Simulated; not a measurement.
Reference: TiPbO3 (Pm-3m), PBEsol, rigid bands (plane waves, PAW, scalar-relativistic); axes and stresses refer to this cell.

```yaml
crystal:
  lattice:
    - [3.91933, 0.00000, 0.00000]
    - [0.00000, 3.91933, 0.00000]
    - [0.00000, 0.00000, 3.91933]
  atoms:
    - { symbol: Ti, position: [0.50000, 0.50000, 0.50000] }
    - { symbol: Pb, position: [0.00000, 0.00000, 0.00000] }
    - { symbol: O, position: [0.50000, 0.00000, 0.50000] }
    - { symbol: O, position: [0.00000, 0.50000, 0.50000] }
    - { symbol: O, position: [0.50000, 0.50000, 0.00000] }
```

The Seebeck coefficient, n-type 1e19 cm⁻³ is -481 μV/K, the band gap comes out as 1.57 eV and the hole conductivity mass is 0.45 mₑ.

Q: Change: functional r2SCAN on the same cell. What happens to Seebeck coefficient, n-type 1e19 cm⁻³, band gap, hole conductivity mass?

A: Seebeck coefficient, n-type 1e19 cm⁻³ moves little, to -487 μV/K; band gap grows to 1.91 eV; hole conductivity mass goes up to 0.48 mₑ.

Masses are for dilute carriers at 300 K, harmonic means over directions unless an axis is named. Seebeck coefficients are for the stated density at 300 K, with one relaxation time for all states and whether or not that doping can be reached. Spin-orbit coupling is left out unless a row names it; without it the gap and masses of crystals with these elements can be far off. 

TiPbO3 (Pm-3m) is not the form stable at room temperature and pressure; it is a metastable, high-pressure, high- or low-temperature or hypothetical form.
